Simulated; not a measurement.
A 71-atom cell of As vacancy in TaAs (I4_1md), charge 0, off equilibrium (a step of a relaxation). These are PBE, PAW (plane waves to 420 eV) values and carry that method's errors. 4×4×3 shifted k-points, no spin polarisation. The relaxation began from host sites. No random moves were made, so the site's symmetry is held.

```
71
Lattice="10.389 0.000 0.000 0.000 10.389 0.000 0.000 0.000 11.734" Properties=species:S:1:pos:R:3 pbc="T T T"
Ta     0.000     0.000     5.869
Ta     0.000     1.732     8.803
Ta     1.732     0.000     2.936
Ta     1.732     1.732     0.002
As     0.000     1.732     3.901
As     1.732     0.000     9.768
As     1.732     1.732     6.834
Ta     0.000     3.463     5.869
Ta     0.000     5.194     8.803
Ta     1.732     3.463     2.936
Ta     1.732     5.194     0.002
As     0.000     3.463     0.967
As     0.000     5.194     3.901
As     1.732     3.463     9.768
As     1.732     5.194     6.834
Ta     0.000     6.926     5.869
Ta     0.000     8.657     8.803
Ta     1.732     6.926     2.936
Ta     1.732     8.657     0.002
As     0.000     6.926     0.967
As     0.000     8.657     3.901
As     1.732     6.926     9.768
As     1.732     8.657     6.834
Ta     3.463     0.000     5.869
Ta     3.463     1.732     8.803
Ta     5.194     0.000     2.936
Ta     5.194     1.732     0.002
As     3.463     0.000     0.967
As     3.463     1.732     3.901
As     5.194     0.000     9.768
As     5.194     1.732     6.834
Ta     3.463     3.463     5.869
Ta     3.463     5.194     8.803
Ta     5.194     3.463     2.936
Ta     5.194     5.194     0.002
As     3.463     3.463     0.967
As     3.463     5.194     3.901
As     5.194     3.463     9.768
As     5.194     5.194     6.834
Ta     3.463     6.926     5.869
Ta     3.463     8.657     8.803
Ta     5.194     6.926     2.936
Ta     5.194     8.657     0.002
As     3.463     6.926     0.967
As     3.463     8.657     3.901
As     5.194     6.926     9.768
As     5.194     8.657     6.834
Ta     6.926     0.000     5.869
Ta     6.926     1.732     8.803
Ta     8.657     0.000     2.936
Ta     8.657     1.732     0.002
As     6.926     0.000     0.967
As     6.926     1.732     3.901
As     8.657     0.000     9.768
As     8.657     1.732     6.834
Ta     6.926     3.463     5.869
Ta     6.926     5.194     8.803
Ta     8.657     3.463     2.936
Ta     8.657     5.194     0.002
As     6.926     3.463     0.967
As     6.926     5.194     3.901
As     8.657     3.463     9.768
As     8.657     5.194     6.834
Ta     6.926     6.926     5.869
Ta     6.926     8.657     8.803
Ta     8.657     6.926     2.936
Ta     8.657     8.657     0.002
As     6.926     6.926     0.967
As     6.926     8.657     3.901
As     8.657     6.926     9.768
As     8.657     8.657     6.834
```

### Question
Which atoms (counted from 1) feel the largest forces, and how much energy is released by the end of this relaxation?

### Answer

```json
[
 {"atom": "As5", "Fx": "0.00", "Fy": "-0.46", "Fz": "-0.43", "size (eV/Å)": "0.63"},
 {"atom": "As21", "Fx": "0.00", "Fy": "0.46", "Fz": "-0.43", "size (eV/Å)": "0.63"},
 {"atom": "As20", "Fx": "0.00", "Fy": "0.42", "Fz": "-0.07", "size (eV/Å)": "0.43"},
 {"atom": "As12", "Fx": "0.00", "Fy": "-0.42", "Fz": "-0.07", "size (eV/Å)": "0.43"},
 {"atom": "As6", "Fx": "-0.19", "Fy": "0.00", "Fz": "0.37", "size (eV/Å)": "0.42"},
 {"atom": "As54", "Fx": "0.19", "Fy": "0.00", "Fz": "0.37", "size (eV/Å)": "0.42"}
]
```
Relaxation lowers the energy by 0.11 eV.
